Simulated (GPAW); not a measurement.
## How a calculation on YBiO3 (P6_3/mmc, 10 atoms in the cell) responds to its settings

```xyz
10
Lattice="3.7774 0.0000 0.0000 -1.8887 3.2713 0.0000 0.0000 0.0000 12.9196" Properties=species:S:1:pos:R:3 pbc="T T T"
Y      0.0000     0.0000     0.0000
Y      0.0000     0.0000     6.4598
Bi     0.0000     2.1809     3.2299
Bi     1.8887     1.0904     9.6897
O      1.8887     1.0904    12.0034
O      0.0000     2.1809     0.9163
O      0.0000     2.1809     5.5435
O      1.8887     1.0904     7.3761
O      0.0000     0.0000     9.6897
O      0.0000     0.0000     3.2299
```

Base run A: PBEsol, GPAW PAW datasets PBEsol (made by gpaw-setup) (GPAW), self-consistent single point.

Its settings: mode = pw; ecut = 950 eV; xc = PBEsol; kpts = 4 4 1; mesh shift (steps) = 0 0 0; occupations.name = methfessel-paxton; occupations.width = 0.05 eV; occupations.order = 0; nbands = -8; convergence.bands = -6; symmetry.symmorphic = false; symmetry.tolerance = 0.0005; maxiter = 150.

The starting cell comes from a database of computed structures (which also holds hypothetical and non-ambient phases and stackings), without a prior relaxation at this level. Its lattice was rescaled by a random factor within 2.5 % of one. Spin-orbit coupling is off.

ΔF is the free energy per atom less that of run A. 

| run | mixer.beta, mixer.weight | ΔF (meV/atom) | largest force (eV/Å) | gap on the mesh (eV) | iterations |
|---|---|---|---|---|---|
| A | default, default | 0.00 | 0.080 | 2.485 | 26 |
| B | 0.05, 1 | 0.00 | 0.074 | 2.485 | 29 |
| C | 0.05, 10 | 0.00 | 0.079 | 2.485 | 26 |
| D | 0.05, 20 | 0.00 | 0.080 | 2.485 | 26 |
| E | 0.05, 100 | 0.00 | 0.081 | 2.485 | 29 |
| F | 0.05, 200 | 0.00 | 0.078 | 2.485 | 28 |

Runs B, C, D, E, F reached the same state as A (within 1 meV/atom). The spread in the largest force (0.074 to 0.081 eV/Å) is left over from incomplete self-consistency: mixing doesn't change the forces of a fully converged density. The fewest iterations to that state were 26 (A, C, D); the most were 29.
